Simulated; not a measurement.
Start of a relaxation of (SiC)1/(AlN)3 wurtzite (10-10) superlattice on SiC (SiC held in this type, which need not be the stable form):

```xyz
16
Lattice="3.0919 0.0000 0.0000 0.0000 5.0742 0.0000 0.0000 0.0000 10.8227" Properties=species:S:1:pos:R:3 pbc="T T T"
Si     0.0000     0.0000     0.0000
C      0.0000     1.9079     0.0000
Si     1.5460     2.5371     0.8926
C      1.5460     4.4450     0.8926
Al     1.5460     0.0000     2.6901
N      1.5460     1.9079     2.6901
Al     0.0000     2.5371     3.5951
N      0.0000     4.4450     3.5951
Al     0.0000     0.0000     5.4051
N      0.0000     1.9079     5.4051
Al     1.5460     2.5371     6.3101
N      1.5460     4.4450     6.3101
Al     1.5460     0.0000     8.1202
N      1.5460     1.9079     8.1202
Al     0.0000     2.5371     9.0252
N      0.0000     4.4450     9.0252
```

Method: PBE (plane waves to 420 eV, PAW). No spin–orbit coupling. Its k-point mesh 8×5×2, Fermi–Dirac width 0.01 eV.

Held fixed: cell quantities a, b, angles; free forces relaxed under 0.02 eV/Å.

Problem. What does it relax into, and how much energy is released?

Solution. The energy falls by 0.299 eV, and the end has space group Pmn2_1, which the start had and the run cannot lower.

```xyz
16
Lattice="3.0919 0.0000 0.0000 0.0000 5.0742 0.0000 0.0000 0.0000 10.8171" Properties=species:S:1:pos:R:3 pbc="T T T"
Si     0.0000    -0.0673    -0.0051
C      0.0000     1.8109     0.0770
Si     1.5460     2.4698     0.8972
C      1.5460     4.3480     0.8151
Al     1.5460    -0.0058     2.6758
N      1.5460     1.9442     2.6539
Al     0.0000     2.5692     3.5819
N      0.0000     4.4822     3.6221
Al     0.0000     0.0255     5.4104
N      0.0000     1.9471     5.3765
Al     1.5460     2.5626     6.2988
N      1.5460     4.4842     6.3328
Al     1.5460     0.0321     8.1273
N      1.5460     1.9451     8.0871
Al     0.0000     2.5313     9.0334
N      0.0000     4.4813     9.0553
```
